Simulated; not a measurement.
Cost and result by functional for the adsorption energy of SiH3 on the 1x1 (0001) surface of hexagonal WC (cut with top plane W), one in a 2x2 cell, started at the site 'bridge W-W (span 2.9 Å)', in the program (plane waves, PAW). Single points on the PBE structure, on one kind of machine; costs are rough ratios of the slab run's core time (references not counted) to the cheapest single point. r2SCAN's cost holds its higher cutoff (500 against 420 eV). Differences are taken against r2SCAN for comparison alone: no measured value is at hand, so the table doesn't rank accuracy.

Host crystal: hexagonal WC, a metal or without a clear band gap (PBE).

Set-up: 32 atoms, 8.4 Å thick at the start under the adsorbate (thin: gaps and levels are the slab's own); mesh 6x6x1; 0.1 eV smearing; dipole correction on; 12 atoms held, the rest relaxed; no symmetry held; no spin, no spin-orbit, no U, no dispersion correction. At the end it is bonded to 3 W. In PBE it is, or lies within 0.03 eV of, the lowest of the starts that converged. These notes are the PBE run's. Adsorption energies are against SiH4(g) − ½ H2(g). A negative adsorption energy means that the adsorbate is more stable on the surface than in its reference.

```tsv
functional	relative cost	adsorption energy (eV)	less r2SCAN (eV)
RPBE	1	-1.78	0.55
r2SCAN	2	-2.33	0.00
PBE (the relaxed run's value)	–	-2.18	0.15
```

The values span 0.55 eV, while the single points' costs differ by a factor of roughly 2. Differences are of unrounded values.

The program is an electronic-structure code.
